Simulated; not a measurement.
Time series of an NVE run of MoS2 (2H layers), cell Mo32S64, begun in the crystal structure [in the run: it stayed crystalline; density 4.85 g/cm³, volume +3 % from the start crystal's]. Calculation: PBE + D3(BJ) (plane waves, PAW). Free energies are counted from the first row's. On the run's last frame a denser k-mesh moved the forces by 0.031 eV/Å rms, the static pressure by -0.35 GPa and the free energy by -14 meV/atom, which is about how far such values are converged.

| t (fs) | F − F0 (eV) | E_kin (eV) | P (GPa) | gap at the supercell's Γ (eV) |
|---|---|---|---|---|
| 0.0 | 0.000 | 12.865 | 0.39 | 0.82 |
| 24.0 | 2.094 | 10.780 | 0.49 | 0.82 |
| 48.0 | 0.727 | 12.139 | -2.19 | 0.83 |
| 72.0 | 1.798 | 11.071 | -0.31 | 0.84 |
| 96.0 | -0.033 | 12.892 | 0.90 | 0.86 |
| 120.0 | 1.871 | 11.000 | -0.86 | 0.74 |
| 144.0 | 0.770 | 12.099 | -1.94 | 0.75 |
| 168.0 | 0.428 | 12.439 | 0.80 | 0.82 |
| 192.0 | 1.171 | 11.695 | 0.50 | 0.82 |
| 216.0 | 2.288 | 10.581 | -1.71 | 0.80 |
| 240.0 | 1.746 | 11.122 | -0.63 | 0.83 |
| 264.0 | 0.475 | 12.390 | 1.16 | 0.85 |
| 288.0 | 1.249 | 11.620 | -0.61 | 0.80 |
| 312.0 | 0.951 | 11.917 | -1.68 | 0.78 |
| 336.0 | 1.214 | 11.654 | 0.36 | 0.82 |
| 360.0 | 1.709 | 11.160 | 0.78 | 0.76 |
| 384.0 | 0.617 | 12.247 | -1.44 | 0.82 |
| 408.0 | 1.853 | 11.017 | -0.83 | 0.78 |
| 432.0 | 0.570 | 12.296 | 0.57 | 0.75 |
| 456.0 | 2.081 | 10.790 | 0.11 | 0.83 |
| 480.0 | 1.010 | 11.857 | -1.90 | 0.83 |
| 504.0 | 1.433 | 11.438 | 0.16 | 0.83 |
| 528.0 | -0.043 | 12.908 | 0.62 | 0.75 |
| 552.0 | 1.844 | 11.027 | -1.27 | 0.88 |
| 576.0 | 0.534 | 12.331 | -1.11 | 0.82 |
| 600.0 | 2.113 | 10.760 | 1.20 | 0.75 |
| 624.0 | 0.004 | 12.858 | -0.83 | 0.86 |
| 648.0 | 2.451 | 10.422 | -1.32 | 0.78 |
| 672.0 | 1.172 | 11.697 | 0.39 | 0.78 |
| 696.0 | 0.330 | 12.538 | 0.28 | 0.82 |
| 720.0 | 1.001 | 11.870 | -1.64 | 0.85 |
| 744.0 | 0.788 | 12.076 | -0.65 | 0.79 |
| 768.0 | 2.477 | 10.397 | 1.02 | 0.80 |
| 792.0 | 0.190 | 12.678 | -1.13 | 0.81 |
| 816.0 | 1.749 | 11.123 | -1.09 | 0.76 |
| 840.0 | -0.224 | 13.087 | -0.04 | 0.80 |
| 864.0 | 2.970 | 9.905 | 0.60 | 0.77 |
| 888.0 | 0.514 | 12.352 | -1.41 | 0.79 |
| 912.0 | 1.772 | 11.100 | -0.70 | 0.85 |
| 936.0 | -0.546 | 13.408 | 0.48 | 0.81 |
| 960.0 | 1.791 | 11.082 | -0.14 | 0.83 |
| 984.0 | 1.066 | 11.802 | -1.95 | 0.75 |
| 1008.0 | 1.709 | 11.160 | 0.25 | 0.83 |
| 1032.0 | 1.498 | 11.371 | 0.85 | 0.77 |
| 1056.0 | 0.871 | 11.995 | -1.31 | 0.79 |
| 1080.0 | 1.993 | 10.879 | -0.78 | 0.69 |
| 1104.0 | -0.360 | 13.224 | 0.51 | 0.81 |
| 1128.0 | 1.664 | 11.206 | 0.22 | 0.83 |
| 1152.0 | 1.557 | 11.312 | -1.78 | 0.81 |
| 1176.0 | 1.976 | 10.894 | 0.01 | 0.77 |
| 1200.0 | 0.731 | 12.135 | 0.83 | 0.80 |
| 1224.0 | 0.198 | 12.666 | -1.51 | 0.75 |
| 1248.0 | 2.050 | 10.824 | -1.08 | 0.73 |
| 1272.0 | 0.045 | 12.820 | 0.55 | 0.79 |
| 1296.0 | 1.500 | 11.371 | 0.13 | 0.71 |
| 1320.0 | 1.558 | 11.310 | -1.83 | 0.84 |
| 1344.0 | 0.763 | 12.102 | -0.23 | 0.73 |
| 1368.0 | 1.483 | 11.388 | 1.06 | 0.73 |
| 1392.0 | -0.309 | 13.172 | -1.77 | 0.86 |
| 1416.0 | 2.202 | 10.672 | -1.04 | 0.82 |
| 1440.0 | 1.476 | 11.393 | 1.00 | 0.73 |
| 1464.0 | 0.784 | 12.083 | -0.48 | 0.68 |
| 1488.0 | 0.261 | 12.607 | -1.84 | 0.81 |
| 1512.0 | 1.751 | 11.120 | 0.31 | 0.81 |
| 1536.0 | 1.497 | 11.369 | 0.51 | 0.77 |
| 1560.0 | 1.687 | 11.181 | -0.87 | 0.88 |
| 1584.0 | 0.924 | 11.946 | -0.97 | 0.84 |
| 1608.0 | 1.062 | 11.805 | 0.27 | 0.80 |
| 1632.0 | 1.065 | 11.804 | 0.08 | 0.81 |
| 1656.0 | 0.589 | 12.279 | -1.24 | 0.80 |
| 1680.0 | 0.693 | 12.171 | -0.70 | 0.80 |
| 1704.0 | 2.504 | 10.368 | 0.70 | 0.79 |
| 1728.0 | 1.285 | 11.583 | -0.57 | 0.86 |
| 1752.0 | 1.023 | 11.845 | -0.99 | 0.76 |

### Question
Estimate the mean temperature and pressure of the run and judge its energy conservation.

### Answer
With 3N − 3 = 285 degrees of freedom, T = 2⟨E_kin⟩/((3N − 3)k_B) = 953 ± 2 K over all steps; mean pressure -0.38 ± 0.02 GPa; F + E_kin drifts by 0.01 meV/atom per ps, negligible against the kinetic energy. The gap at the supercell's Γ point averages 0.80 eV.
